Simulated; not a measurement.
## CoPt under a change: Fe on a Co site, symmetric start

Take a 16-atom supercell of CoPt (space group P4/mmm, No. 123; a = 2.695 Å, c = 3.724 Å; ferromagnetic) at its relaxed geometry as the base.

It is then changed as follows: one Co atom is replaced by Fe, atoms relaxed at fixed cell.

Computed with Kohn–Sham DFT with the PBE functional, run with PAW and 420 eV plane waves, no spin-orbit coupling. k-mesh 7×7×7 (Γ-centred); smearing 0.05 eV (Fermi–Dirac).

```json
{
 "pressure": "1.2 GPa (base 0.0 GPa)",
 "energy_gained_by_relaxation": "0.00 eV",
 "largest_displacement_of_a_host_atom_from_its_site_in_the_perfect_cell": "0.01 Å",
 "mean_distance_from_the_defect_site_to_its_nearest_host_atoms": "5.04 bohr (base 5.03 bohr)"
}
```

Other magnetic orders, which the real material may have, were not ruled out. In so small a cell the defect repeats every few ångströms: this is an ordered compound, not a dilute defect. The defect started on the symmetric site and kept its symmetry, so it may sit on a saddle. The defect cell is spin-polarised and ends with 19.3 μB, a fractional moment that hangs on the mesh and smearing.
